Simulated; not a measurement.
Subject: the energy of one form of ZrO2 over another. The value is E(A) − E(B), in meV per atom.

A: ZrO2 (fluorite, Fm-3m), 3 atoms in the cell, k-point mesh 12×12×12 on the run's own vectors.
Space group Fm-3m (No. 225); a = b = c = 5.1158 Å, α = β = γ = 90.00°

```csv
atom,site,symmetry,x,y,z
Zr,4a,m-3m,0.0000,0.0000,0.0000
O,8c,-43m,0.2500,0.2500,0.2500
```
(The calculation used a cell of 3 atoms; values per cell refer to that cell.)

B: ZrO2 (P4₂/nmc), 6 atoms in the cell, k-point mesh 10×10×8 on the run's own vectors.
```xyz
6
Lattice="3.6210 0.0000 0.0000 0.0000 3.6210 0.0000 0.0000 0.0000 5.2825" Properties=species:S:1:pos:R:3 pbc="T T T"
Zr     0.0000     0.0000     0.0000
Zr     1.8105     1.8105     2.6412
O      0.0000     1.8105     1.6227
O      0.0000     1.8105     4.2640
O      1.8105     0.0000     1.0185
O      1.8105     0.0000     3.6597
```

Plane-wave PAW calculations with the program, its default PAW set, cutoff 420 eV, 500 eV for r2SCAN. The structures are at rest with PBE; other levels are single points on them. HSE06 runs on coarser k-point meshes, mended by the PBE difference between the two meshes. Neutral cells; Fermi-Dirac smearing of at most 0.05 eV in the solids, energies taken to zero width. The lattices are those relaxed with PBE, so at other levels the solids can be strained, which adds to the spread. A dispersion term (D3(BJ), or D4 for r2SCAN) was computed beside these levels and is taken off wherever the name lacks it. No zero-point or thermal terms. Cells are at rest within their symmetry and need not be minima.

Q: What value does HSE06 give?

A: 24 meV/atom for A less B, so ZrO2 (P4₂/nmc) (B) lies lower. The cubic cell is held by its symmetry: without thermal motion it is a saddle point, from which the oxygens shift along one axis to give the tetragonal form.

Q: How does the value move with the functional?

A: 
| Method | value (meV/atom) | less HSE06 |
|---|---|---|
| r2SCAN | 29 | 5 |

The levels span 5 meV/atom, from HSE06 (24) to r2SCAN (29).
